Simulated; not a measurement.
The parent structure is CaCl2 (space group Pnnm, No. 58; a = 6.1968 Å, b = 6.4202 Å, c = 4.1255 Å).

Levels (PAW): PBEsol (420 eV, no SOC); HSE06 (420 eV, scalar-relativistic without spin-orbit coupling).

The geometry is relaxed with PBEsol.

| Quantity | Value |
|---|---|
| PBEsol lowest conduction level above the VBM at special points | Γ 5.36 eV; T 5.57 eV; S 5.68 eV |

Question: How does going to HSE06 change the lowest conduction level above the VBM at special points?

Answer: The lowest conduction level above the VBM at special points changes from Γ 5.36 eV; T 5.57 eV; S 5.68 eV to Γ 7.05 eV; T 7.30 eV; S 7.46 eV.

Single points use the geometry relaxed with PBEsol. The levels and masses belong to the bands next to the band gap. Stability against distortions was not tested.
